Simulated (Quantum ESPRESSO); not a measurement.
# Convergence test for Ba₂ZrO₆ (P4/mmm, 9 atoms in the cell)

```cif
data_Ba2O6Zr
_chemical_formula_sum 'Ba2 Zr1 O6'
_space_group_name_H-M_alt 'P4/mmm'
_space_group_IT_number 123
_space_group_name_Hall '-P 4 2'
_cell_length_a 4.21121
_cell_length_b 4.21121
_cell_length_c 8.38284
_cell_angle_alpha 90.000
_cell_angle_beta 90.000
_cell_angle_gamma 90.000
loop_
_atom_site_label
_atom_site_type_symbol
_atom_site_symmetry_multiplicity
_atom_site_Wyckoff_symbol
_atom_site_fract_x
_atom_site_fract_y
_atom_site_fract_z
_atom_site_occupancy
Ba1 Ba 2 g 0.00000 0.00000 0.22506 1
Zr1 Zr 1 d 0.50000 0.50000 0.50000 1
O1 O 2 h 0.50000 0.50000 0.24934 1
O2 O 2 e 0.00000 0.50000 0.50000 1
O3 O 2 f 0.00000 0.50000 0.00000 1
```

Level of theory: LDA (PZ), GBRV 1.5 ultrasoft (LDA) pseudopotentials (plane waves; Quantum ESPRESSO 7.5).

The starting cell comes from a database of computed structures (which also holds hypothetical and non-ambient phases and stackings), without a prior relaxation at this level. In the base run, with a pressure of about -10 GPa the cell is away from its equilibrium volume at this level. Without a gap this mesh is coarse (it stands for a supercell whose shortest vector is 17 Å).

Held fixed: ecutwfc = 40 Ry; ecutrho = 320 Ry; occupations = smearing; smearing = fd; degauss = 0.0099958 Ry; potentials = {Ba: ba_lda_v1.uspp.F.UPF, Zr: zr_lda_v1.uspp.F.UPF, O: o_lda_v1.2.uspp.F.UPF}; K_POINTS = automatic 4 4 2 0 0 0; mixing_beta = 0.3.

ΔF is the free energy per atom less that of the last row (7.3e-14 Ry).

```tsv
conv_thr	ΔF (meV/atom)	pressure (GPa)	largest force (eV/Å)	iterations
0.0073 Ry	0.15	-10.33	1.045	9
0.00073 Ry	0.15	-10.33	1.045	9
7.3e-05 Ry	0.07	-10.33	0.972	12
7.3e-06 Ry	0.00	-10.29	0.997	13
7.3e-07 Ry	0.00	-10.29	0.997	13
7.3e-08 Ry	0.00	-10.26	0.997	14
7.3e-10 Ry	0.00	-10.27	0.997	17
1e-10 Ry	0.00	-10.27	0.997	17
7.3e-12 Ry	0.00	-10.27	0.997	19
7.3e-14 Ry	0.00	-10.27	0.997	21
```

Energy within 5 meV/atom of the last row: from conv_thr = 0.0073 Ry on, the coarsest one.

Largest force within 0.01 eV/Å of the last row: from conv_thr = 7.3e-06 Ry on; the one before it is off by 0.025 eV/Å. The value it settles on is 0.997 eV/Å at this level of theory and with the other settings as held.
